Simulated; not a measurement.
Start from TiAl (space group P4/mmm, No. 123; a = 2.824 Å, c = 4.075 Å; relaxed with 0.1 eV smearing). Axes: x, y, z lie along a, b, c of the conventional cell.

All numbers come from PBE/PAW, spin-orbit coupling left out.

Strains are applied to the cell and any free atomic positions relax.

One change was made to it. Results:

```csv
quantity,base,after
energy relative to the base (free energy F),0 meV/atom,+1.0 meV/atom
"pressure (mean of the normal stresses, compression positive)",0.0 GPa,1.2 GPa
```

Which of these changes matches the shifts?
A) uniaxial strain ε_xx = −2.00 %
B) uniaxial strain ε_xx = −1.00 %
C) uniaxial strain ε_xx = −1.50 %

B, uniaxial strain ε_xx = −1.00 %. For comparison, the energy relative to the base in the other runs: uniaxial strain ε_xx = −2.00 % gives +4.2 meV/atom; uniaxial strain ε_xx = −1.50 % gives +2.3 meV/atom.

No phonon test of stability was made. All final runs are without spin polarisation.
